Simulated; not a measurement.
**SnS2: pressure series**

The parent structure is SnS2 in the CdI2 type structure (space group P-3m1, No. 164; a = 3.6261 Å, c = 5.5729 Å; layered, stacked along the Cartesian z axis).

Cell and atoms are relaxed at each pressure.

Levels (PAW): PBEsol-D3(BJ) (420 eV, no SOC); r2SCAN (500 eV, spin-orbit coupling left out).

Band gaps by level, all at the geometries relaxed with PBEsol-D3(BJ):

```tsv
case	PBEsol-D3(BJ)	r2SCAN
base	0.96 eV	1.37 eV
pressure −1 GPa	1.10 eV	___
pressure 1.8 GPa	0.81 eV	___
pressure 18 GPa	zero	zero
pressure 30 GPa	zero	zero
pressure 45 GPa	zero	zero
pressure 60 GPa	zero	zero
```

Some entries are withheld; estimate them.


- pressure −1 GPa, r2SCAN: 1.51 eV
- pressure 1.8 GPa, r2SCAN: 1.22 eV

Single points use the geometry relaxed with PBEsol-D3(BJ). The mesh was chosen for an insulator and is coarse for the gapless case. Load acts through the strain it causes; cell and atoms are relaxed under it. No phonon test of stability was made. Competing high-pressure phases were not computed. All final runs are without spin polarisation. The zero or small gap of SnS2 under pressure 18 GPa and SnS2 under pressure 30 GPa can change with the level of theory.
